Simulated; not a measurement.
Computed with PBE (plane waves to 420 eV, PAW).

Host crystal: monoclinic ZrO2, with a band gap (PBE, scalar-relativistic without spin-orbit coupling).

Planar average of the electrostatic potential across the slab, in eV from the highest filled level, for CO on the 1x1 (100) surface of monoclinic ZrO2 (cut with top plane 2 O), one in a 1x1 cell, started at the site 'hollow O-O-O over O at depth 6.9 Å':

```tsv
z (Å)	V (eV)
5.51	7.25
5.80	7.25
6.09	7.25
6.38	7.25
6.67	7.25
6.96	7.25
7.25	7.25
7.54	7.25
7.83	7.24
8.12	7.20
8.41	7.13
8.70	6.91
8.99	6.34
9.28	4.13
9.57	0.88
9.86	-1.65
10.15	-3.55
10.44	-5.86
10.73	-8.43
11.02	-9.16
11.31	-8.40
11.60	-6.04
11.89	-5.26
12.18	-5.41
12.47	-7.23
12.76	-9.16
13.05	-9.16
13.34	-7.56
13.63	-4.87
13.92	-2.67
14.21	-1.46
14.50	-1.48
14.79	-1.46
15.08	-2.67
15.37	-4.87
15.66	-7.55
15.95	-9.13
16.24	-9.06
16.53	-7.17
16.82	-5.46
17.11	-5.33
17.40	-5.97
17.69	-8.23
17.98	-9.06
18.27	-8.48
18.56	-5.90
18.85	-3.58
19.14	-1.78
19.43	0.39
19.72	2.99
20.01	3.89
20.30	2.93
20.59	3.15
20.88	4.15
21.17	3.94
21.46	3.61
21.75	4.27
22.04	5.53
22.33	6.25
22.62	6.40
22.91	6.45
23.20	6.46
23.49	6.47
23.78	6.47
24.07	6.47
24.36	6.47
24.65	6.47
24.94	6.47
25.23	6.47
25.52	6.47
25.81	6.47
```

Slab: 26 atoms, 9.4 Å thick at the start under the adsorbate (thin: gaps and levels are the slab's own); k 4x4x1, smearing 0.01 eV, dipole-corrected; 12 atoms held, the rest relaxed; no symmetry held; no spin, no spin-orbit, no U, no dispersion correction. At the end it is bonded to Zr. In PBE it is, or lies within 0.03 eV of, the lowest of the starts that converged.

The surface cell has an area of 28.19 Å². What dipole along the normal does the step between the two vacuum levels imply?

the top vacuum level lies 0.79 eV below the bottom one; p = −ε₀ A ΔV (ε₀ = 0.005526 e/(V·Å)) gives 0.12 e·Å a cell.
